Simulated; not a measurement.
Starting geometry of a relaxation of a model of amorphous Al28O43Be, as a machine-learned potential (CHGNet) left it. It is a model cell: composition and starting density were chosen by hand, and all elements were melted together.

```
Al28BeO43
1.0
    9.21025     0.00000     0.00000
    0.00000     9.21025     0.00000
    0.00000     0.00000     9.21025
Al O Be
28 43 1
Cartesian
  4.63078   8.14745   6.09068
  8.20115   0.50920   1.95855
  1.34040   3.72272   7.39353
  5.69630   0.42884   9.00818
  8.56362   1.37230   6.72896
  0.28748   5.43692   5.16114
  5.32711   3.38461   0.29694
  7.35316   4.17512   7.43275
  8.26824   2.56538   0.21397
  1.95738   0.62068   2.52412
  2.52715   3.54900   1.42330
  5.72631   7.84326   2.46870
  0.58302   2.85230   3.57296
  2.60356   1.52872   8.59221
  5.52948   6.47591   8.36750
  3.32203   7.85792   0.80817
  2.77811   7.23210   4.15683
  4.99869   3.66447   3.39037
  8.81479   6.08567   8.95340
  1.70874   8.03976   7.34956
  3.24022   1.87364   5.30544
  7.45112   3.37634   4.65992
  6.20263   0.60945   4.51669
  7.90064   7.90155   6.58928
  6.26883   6.01523   4.99416
  0.74121   6.97121   2.34330
  3.68790   5.02258   5.58675
  7.14407   5.13439   1.86165
  5.55868   7.70377   4.36314
  8.72726   4.35397   3.89100
  4.97620   6.26348   6.38531
  2.81550   7.88295   5.91016
  6.83178   3.42142   1.26938
  1.08731   6.68466   4.04931
  6.20165   2.32610   3.89432
  2.40958   1.73765   1.18705
  8.59804   6.20706   1.54499
  8.99613   2.08487   2.05103
  5.80026   4.65883   8.36658
  6.93534   9.11016   2.98228
  8.75702   2.16398   5.07898
  0.58491   2.11988   8.25650
  0.48143   8.76621   2.19095
  7.39152   0.76576   0.40136
  7.21969   0.20485   5.93544
  2.02584   4.93004   6.09779
  3.79892   6.57064   8.83641
  0.18888   8.86547   6.92198
  3.82141   5.85712   4.06986
  7.35312   2.39033   7.69527
  2.21424   4.23754   8.99049
  6.04187   6.48311   1.32369
  8.47093   4.38075   8.96420
  4.86769   8.77180   1.16091
  6.56078   4.35821   5.82900
  5.43681   8.38968   7.72164
  9.00796   4.39883   6.61163
  2.10158   6.58801   1.32034
  7.47292   6.82885   8.01494
  2.53679   8.94184   8.66384
  1.73926   3.94288   2.85463
  6.28650   4.95697   3.45760
  4.02806   3.40546   4.87207
  3.02408   8.41453   2.81151
  7.97221   6.63413   5.34595
  1.11775   6.58207   8.18081
  4.28965   3.71376   1.74281
  4.62966   1.87033   8.81987
  4.54742   0.63785   5.34160
  1.96006   1.52802   4.05393
  2.59953   2.27284   6.91872
  2.37182   5.86154   9.07830
```

These are PBE, scalar-relativistic without spin-orbit coupling (plane waves to 420 eV, PAW) values and carry that method's errors. Sampling: the zone centre alone; Fermi-Dirac width 0.02 eV; no spin polarisation. The cell may change its volume and shape.

Bonds are counted up to Al-Al 2.66 Å, Al-O 2.32 Å, Al-Be 2.39 Å, O-O 1.58 Å, O-Be 1.94 Å, Be-Be 2.11 Å. Two cations that share two anions don't count as bonded, nor two that share one unless they lie closer than Al-Al 2.59 Å, Al-Be 2.32 Å, Be-Be 2.05 Å.

**Question.** What does the relaxation do?

**Answer.** The energy falls by 20 meV/atom in 14 steps, and the largest force component goes from 0.39 to 0.020 eV/Å. Self-consistency was reached. The volume changes by -0.5 %, to 777.1 Å³ (the energy change holds a step of up to some meV/atom where a fresh plane-wave basis is taken at the new cell). The cell's shape changes far more than its volume: the cube's equal edges become 9.61, 9.30 and 8.69 Å. Stress components of up to 0.1 GPa stay. Mean coordination at one set of cut-offs (metal atoms count anions alone where O, N, F or Cl are present): Al 4.54 to 4.57, O 3.05 to 3.07, Be 4.00 to 4.00.

**Question.** How do the atoms move (Å, apart from the cell's own change and a common shift)?

**Answer.** 
```tsv
atom	dx	dy	dz
O57	0.02	0.34	0.36
O53	-0.29	0.04	0.38
Al14	0.45	-0.11	0.01
Al18	0.34	-0.18	-0.22
Al27	-0.17	-0.05	-0.34
O49	-0.21	0.21	-0.22
O46	-0.11	-0.27	-0.21
O33	-0.23	-0.16	0.20
O42	-0.21	0.14	-0.05
O31	-0.14	-0.18	-0.11
O63	0.11	-0.01	-0.22
Al19	0.09	-0.10	-0.20
O68	0.14	-0.17	-0.06
Al17	-0.18	0.13	-0.05
O64	-0.12	0.18	-0.04
O35	0.15	-0.09	0.13
O41	0.10	0.08	0.14
O37	-0.04	0.17	-0.07
Al1	-0.07	-0.17	-0.05
Al4	0.09	-0.17	0.00
Al28	0.06	0.01	-0.17
O56	-0.02	-0.18	-0.02
O34	-0.11	0.12	0.08
O45	0.03	0.04	0.16
O55	0.16	0.02	0.02
Al12	0.14	-0.07	0.01
Al10	-0.09	0.10	-0.07
Al8	-0.04	0.08	0.12
Al15	-0.09	-0.06	0.09
O50	-0.07	0.10	0.07
Al7	0.01	-0.12	-0.07
Al5	-0.01	0.01	0.14
O52	0.06	0.01	-0.12
Al22	0.10	-0.06	0.07
Al26	-0.09	0.10	-0.04
Al16	0.01	-0.02	0.13
O36	0.01	0.10	-0.09
O67	-0.03	-0.08	-0.09
Al23	0.01	-0.07	0.10
O60	0.12	-0.01	0.04
Al21	0.10	0.02	-0.07
O54	0.04	-0.07	0.09
O65	-0.04	0.04	-0.11
O40	0.08	-0.07	0.05
Al13	0.05	0.07	0.07
Al20	-0.03	0.11	0.02
O44	0.02	-0.10	-0.06
O47	-0.02	-0.05	0.10
O66	0.06	0.06	-0.07
Al9	-0.07	0.00	0.08
O51	-0.06	0.08	-0.04
Al6	-0.08	0.06	0.05
O58	-0.07	0.07	0.04
Al3	0.01	-0.10	-0.01
O43	0.00	0.08	-0.05
O70	-0.02	0.09	0.01
O71	0.06	-0.06	0.05
O59	0.04	-0.07	-0.05
O62	-0.01	0.05	-0.08
Al25	0.03	-0.07	0.04
O61	-0.04	0.07	0.00
Al11	0.04	0.07	0.00
O29	0.05	-0.02	0.05
O38	-0.06	0.01	0.05
O32	-0.01	0.07	0.01
Al24	0.06	0.01	-0.01
O39	-0.04	-0.02	0.04
Be72	-0.02	0.05	-0.01
Al2	0.02	-0.04	0.02
O48	0.00	0.03	0.03
O69	0.01	-0.04	-0.02
O30	0.00	-0.01	0.04
```
